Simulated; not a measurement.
## V_Cu+Sn_Cu in fcc Cu

Level of theory: PBE, PAW (plane waves to 420 eV). Cell and caveats: 32-site cell; 6×6×6 shifted k-points; start: the Cu site; Cu 2.57 Å away; no spin–orbit coupling; no Hubbard U; finite-size errors of tenths of an eV; the relaxation kept the symmetry of the starting site; relaxed from one start, so a lower configuration may exist.

Neighbours after relaxation, in Å: of the emptied site: Sn 2.35; of the Sn atom: Cu 2.59, Cu 2.59, Cu 2.59, Cu 2.59, Cu 2.64, Cu 2.64, Cu 2.72, Cu 2.72 (the shell may go on).

Formation energies E_f are those of the neutral cell. Chemical conditions: host crystal and elements as references (Δμ(Cu) = 0.00 eV, Δμ(Sn) = 0.00 eV; Sn taken from its element, since no compound that bounds it was computed at this level; only phases computed here count, gases as isolated molecules at 0 K). Reference phases: Cu: fcc Cu, Sn: beta tin.

```csv
charge,moment (μB),point group,largest move off a lattice site (Å),"E_f, host crystal and elements as references (eV)"
0,not spin-polarised,C2v,0.21,1.13
```

Point groups are those of the whole cell at tolerances of 0.03 and 0.1 Å ("near" where only the looser one holds); none is given for unsettled states.

All states together cost about 60 core-minutes (a rough figure).
